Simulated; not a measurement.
The parent structure is Li in the bcc (W type) structure (space group Im-3m, No. 229; a = 3.435 Å).

The other end (x = 1) is K in the bcc (W type) structure (space group Im-3m, No. 229): 73.57 Å³/atom, gap zero.

Level of theory: DFT with PBE, PAW potentials and a 420 eV plane-wave cutoff, without spin-orbit coupling, earlier PAW set.

Before the change:

| Item | Result |
|---|---|
| Space group | Im-3m (No. 229) |
| Volume per atom | 20.26 Å³ |

Now apply this change: K replaces 25.0 % of the Li, ordered in a cell of 4 atoms (starting symmetry P2/m) and fully relaxed.

Tabulated Pauling electronegativity and covalent radius: Li 0.98, 1.28 Å; K 0.82, 2.03 Å.

Starting cell:

```xyz
4
Lattice="-2.0325 2.0325 2.0325 4.0651 4.0651 0.0000 -2.0325 2.0325 -6.0976" Properties=species:S:1:pos:R:3 pbc="T T T"
Li     0.0000     0.0000     0.0000
Li    -2.0325     2.0325    -2.0325
K      0.0000     4.0651    -4.0651
Li     0.0000     4.0651     0.0000
```

Problem. How does this affect the mixing energy, space group and volume per atom?

Solution. The mixing energy amounts to +0.10 eV/atom (to 0.01 eV only: unlike meshes or grids); the space group goes from Im-3m (No. 229) to Pmmm (No. 47); the volume per atom rises by 11.43 Å³ (20.26 Å³ → 31.69 Å³).

These are small ordered cells, not random alloys; other orderings at the same x differ. Stability against distortions was not tested. Under x(K) = 0.25, 4 atoms, P2/m the cell changed shape so far that it is another structure.
